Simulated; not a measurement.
Input for TiN(111), Ti-ended-slab alone, frozen as in the stack:

Input:
```yaml
crystal:
  lattice:
    - [5.124025803, 0.0, 0.0]
    - [-2.562012901, 4.437536515, 0.0]
    - [0.0, 0.0, 34.33]
  atoms:
    - { symbol: Ti, position: [0.333234133, 0.33334126, 0.268119875] }
    - { symbol: Ti, position: [0.66665874, 0.999892873, 0.268119875] }
    - { symbol: Ti, position: [0.000107127, 0.666765867, 0.268119875] }
    - { symbol: N, position: [0.333415091, 1.000103491, 0.30065484] }
    - { symbol: N, position: [0.666688399, 0.666584909, 0.30065484] }
    - { symbol: N, position: [-0.000103491, 0.333311601, 0.30065484] }
    - { symbol: Ti, position: [0.0, 0.0, 0.336189916] }
    - { symbol: Ti, position: [0.333333333, 0.666666667, 0.336185162] }
    - { symbol: Ti, position: [0.666666667, 0.333333333, 0.336112417] }
    - { symbol: N, position: [0.333630255, 0.333313658, 0.372548783] }
    - { symbol: N, position: [0.666686342, 1.000316598, 0.372548783] }
    - { symbol: N, position: [-0.000316598, 0.666369745, 0.372548783] }
    - { symbol: Ti, position: [0.333027785, 0.999497867, 0.40891279] }
    - { symbol: Ti, position: [0.666470083, 0.666972215, 0.40891279] }
    - { symbol: Ti, position: [0.000502133, 0.333529917, 0.40891279] }
    - { symbol: N, position: [0.0, 0.0, 0.444367] }
    - { symbol: N, position: [0.333333333, 0.666666667, 0.444208729] }
    - { symbol: N, position: [0.666666667, 0.333333333, 0.442796512] }
    - { symbol: Ti, position: [0.341410243, 0.334035181, 0.477664008] }
    - { symbol: Ti, position: [0.665964819, 1.007375062, 0.477664008] }
    - { symbol: Ti, position: [-0.007375062, 0.658589757, 0.477664008] }
  symmetry: { detect: true }
basis:
  ecutwfc: 420
  ecutrho_ratio: 4
  xc_grid: 2
kpoints:
  mp_grid: { grid: [7, 7, 1] }
hamiltonian:
  xc: pbe
  dispersion: d3bj
  pseudopotentials: { kind: paw }
scf:
  n_extra_bands: 29
  occupations: { method: fermi_dirac, width: 0.05 }
output:
  forces: true
  eigenvalues: true
efield:
  axis: 3
  dipole_correction: true
```

All values below come from PBE+D3(BJ) (plane waves to 420 eV, PAW). Scalar-relativistic, without spin–orbit coupling; the runs are not spin-polarised. Its k-point mesh 7×7×1, Fermi–Dirac width 0.05 eV. A dipole correction is on.

Write the closing report of this run, without the band table and long remarks, to eight decimals at most.


```
SCF converged after 11 iterations
Free energy (F): -33486.304252 eV
Harris-Foulkes:  -33486.304252 eV  (|F-HF|=4.15e-7)
Internal energy: -33486.167279 eV  (E = F + TS)
E sigma→0 (E₀):  -33486.235766 eV
Entropy (-TS):   -0.136974 eV (-6.523 meV/atom)
Fermi energy:    1.372250 eV
Dipole field:    D = 0.000230 V/Å  (p = 0.000993 e·Å, saw-weighted, corrected)
Work function:   Φ+ = 4.6485 eV   Φ− = 4.6564 eV
Levels:          The Fermi level and band energies are counted from a zero that moves with the ramp; work functions are not
--- Per-component energies (eV) ---
  E_band       = -4116.166087
  E_kinetic    = 4486.150972
  E_local      = -454934.372521  (includes V_loc(G=0)·N_el)
  E_nonlocal   = 491.819489
  E_hartree    = 225116.698098
  E_xc         = -1728.605590
  E_vxc        = -2176.270659  (∫ρ·V_xc dr)
  E_paw        = -13713.365442  (= ΣΔE_a)
  E_vpaw       = -2216.908765  (= ΣTr[D̂ρ^β])
  E_aug_tail   = 0.001990  (compensation charges beyond the density's cutoff)
  E_efield     = 0.000000  (sawtooth field / dipole correction)
  E_vefield    = 0.000401  (∫n·V_field dr)
  E_ewald      = 206803.759924
  E_disp       = -8.254199  (pairwise vdW)
  E_smearing   = -0.136974  (= −TS)
  E_closure    = 0.000000  (closes the sum)
  Σ components = -33486.304252   (vs F -33486.304252, Δ=0.00e0)
--- Forces (eV/Å), atoms counted from 1 ---
  atom   1  Ti    -0.00360381    -0.00050332    -0.03157545
  atom   2  Ti     0.00223779    -0.00286933    -0.03157545
  atom   3  Ti     0.00136602     0.00337265    -0.03157545
  atom   4  N     -0.00528902    -0.01159145     0.05439479
  atom   5  N     -0.00739398     0.01037615     0.05439479
  atom   6  N      0.01268300     0.00121530     0.05439479
  atom   7  Ti    0.00000000    0.00000000    -0.09845527
  atom   8  Ti    0.00000000    0.00000000    -0.10208302
  atom   9  Ti    0.00000000    0.00000000    -0.06489988
  atom  10  N     -0.02008734     0.00095581    -0.02231589
  atom  11  N      0.00921592    -0.01787405    -0.02231589
  atom  12  N      0.01087142     0.01691824    -0.02231589
  atom  13  Ti    -0.05470347    -0.04901839     0.10692717
  atom  14  Ti    -0.01509944     0.07188379     0.10692717
  atom  15  Ti     0.06980291    -0.02286540     0.10692717
  atom  16  N      0.00000000     0.00000000     0.27318035
  atom  17  N      0.00000000     0.00000000     0.31499213
  atom  18  N      0.00000000    0.00000000     0.57826385
  atom  19  Ti    -0.43199420    -0.03215196    -0.40770094
  atom  20  Ti     0.24384152    -0.35804197    -0.40770094
  atom  21  Ti     0.18815268     0.39019393    -0.40770094
  max |Σ_I F_I| component: 1.87e-4 eV/Å
```

Cost: roughly 100 core-seconds.
